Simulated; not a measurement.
The reference is CdGa2Te4 (space group I-4, No. 82; a = 6.1049 Å, c = 11.7879 Å). Axes: x, y, z lie along a, b, c of the conventional cell.

Computed with PBEsol, without spin-orbit coupling.

The change: the cell is stretched by 1.50 % along z with no lateral relaxation, atoms relaxed at fixed cell.

Problem. Predict the stress tensor and what it implies for the stiffness.

Solution. Stress of the strained cell less that of the base (GPa, compression positive):
```
  -0.36    0.00    0.00
   0.00   -0.36    0.00
   0.00    0.00   -0.69
```

Then −Δσ_ii/ε with ε = 0.0150 gives secant stiffness values (nonlinear terms included at this strain): C33 ≈ 46 GPa, C13 ≈ 24 GPa and C23 ≈ 24 GPa.

Stability against distortions was not tested.
